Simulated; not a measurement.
Where the default PAW files enter, the runs use the earlier of the program's two default sets.

```yaml
crystal:
  lattice:
    - [2.50514, 0.00000, 0.00000]
    - [-1.25257, 2.16952, 0.00000]
    - [0.00000, 0.00000, 7.09666]
  atoms:
    - { symbol: B, position: [0.66667, 0.33333, 0.75000] }
    - { symbol: B, position: [0.33333, 0.66667, 0.25000] }
    - { symbol: N, position: [0.00000, 0.00000, 0.75000] }
    - { symbol: N, position: [0.00000, 0.00000, 0.25000] }
```

Space group of this cell: P6_3/mmc. The cell was relaxed by PBE-D3(BJ); by r2SCAN its mean pressure is -1.4 GPa.

Transport runs along the normal of the first two printed cell vectors, the (001) plane of the conventional cell.

No gap correction and no spin-orbit coupling; mid-gap is the computed energy nearest the middle.

**Question.** Compute, with r2SCAN, the band gap and the smallest decay constant κ at mid-gap.

**Answer.** Gap 4.08 eV on a 18×18×4 mesh; κ = 0.407 1/Å, at the zone centre.
